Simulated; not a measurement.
**A computed series for V3O5: response to strain**

Take V₃O₅ (space group C2/c, No. 15; ferromagnetic) as the base.

```
V3O5
1.0
    4.98072    -2.45346     0.00000
    4.98072     2.45346     0.00000
   -2.65961     0.00000     6.49632
V O
6 10
Direct
  0.12133   0.13385   0.21793
  0.87867   0.86615   0.78207
  0.13385   0.12133   0.71793
  0.86615   0.87867   0.28207
  0.50000   0.50000   0.50000
  0.50000   0.50000   0.00000
  0.69256   0.30744   0.75000
  0.30744   0.69256   0.25000
  0.54193   0.84369   0.66192
  0.45807   0.15631   0.33808
  0.84369   0.54193   0.16192
  0.15631   0.45807   0.83808
  0.24023   0.92498   0.94477
  0.75977   0.07502   0.05523
  0.92498   0.24023   0.44477
  0.07502   0.75977   0.55523
```

Cartesian axes are those of the cell as printed.

Strains are applied to the cell and any free atomic positions relax.

Method: PBEsol (PAW; 420 eV plane waves; spin-orbit coupling left out).

Candidates:
(a) isotropic strain +4.64 %
(b) strain tensor (xx, yy, zz, yz, xz, xy) = (+1.43, −2.72, +0.20, −0.82, −0.50, −0.54) %
(c) isotropic strain −0.93 %

Task: Order them by largest internal atomic displacement, lowest first.

Result: (c) isotropic strain −0.93 % (0.024 Å), (b) strain tensor (xx, yy, zz, yz, xz, xy) = (+1.43, −2.72, +0.20, −0.82, −0.50, −0.54) % (0.034 Å), (a) isotropic strain +4.64 % (0.086 Å)

The magnetic state is the one reached from the starting moments; the real material's order can differ, and small cells can't hold many antiferromagnetic ones. Whether these cells are dynamically stable was not tested. No Hubbard U is applied, and correlation can decide whether such a compound is a metal. The base started in P-1 and relaxed to C2/c at this level.
